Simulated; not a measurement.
The program is run on the (100) slab of NiSi2 (cut from a parent of space group no. 225; 12 atoms in the cell), and the run fails. The aim is a self-consistent single point with DFT, PBE, plane waves, PAW files.

Cell that was meant: a = 3.7688 Å, b = 5.3299 Å, c = 19.4675 Å, α = 90.00°, β = 90.00°, γ = 135.00°.

Part of the input:

Input:
```yaml
    - { symbol: Si, position: [0.500000, 0.000000, 0.534737] }
    - { symbol: Si, position: [0.500000, 0.000000, 0.673687] }
    - { symbol: Si, position: [0.500000, 0.500000, 0.673687] }
    - { symbol: Si, position: [0.500000, 0.500000, 0.534737] }
kpoints:
  mp_grid: { grid: [8, 8, 1] }
hamiltonian:
```

Output, abridged:

```
Error: atoms 8 (Si) and 12 (Si) coincide: fractional positions [0.5, 0.5, 0.534737] and [0.5, 0.5, 0.534737] are 0.00e0 Å apart, within the symmetry tolerance 1e-5 (fractional) on every axis — remove the duplicate or separate the sites (indices count the expanded atom list at the failing check: the typed cell's during the `space_group:` round-trip, otherwise the final one with `supercell:` and `defects:` applied)
```

Question: Read the log: what does the program object to, and what is the fix?

Answer: The fault is one atom entered twice; here the program stops on it instead of giving results. To fix it, remove the duplicate atom. The program stopped before any SCF iteration.

An input that runs soundly differs in these lines (not the only fix; some lines may just follow from the change or write a value another way):
```diff
-    - { symbol: Si, position: [0.500000, 0.500000, 0.534737] }
```

With that input, the run converged in 14 iterations: free energy E − TS (on the zero of these files) -28446.4625 eV; Fermi level (on the code's own zero) 5.48 eV; pressure averaged over the cell with its vacuum 1.52 GPa; largest force (vector length) 1.393 eV/Å (DFT, PBE, plane waves, PAW files).

On the sound input: the starting cell has typed, rounded lattice constants, without a prior relaxation at this level. The slab is cut from that crystal, and its faces are unrelaxed. Its lattice was rescaled in the plane by a random factor within 2.5 % of one. Spin polarisation is off. The two faces of this cut differ, and no dipole correction was used. Forces in this geometry exceed 1 eV/Å.
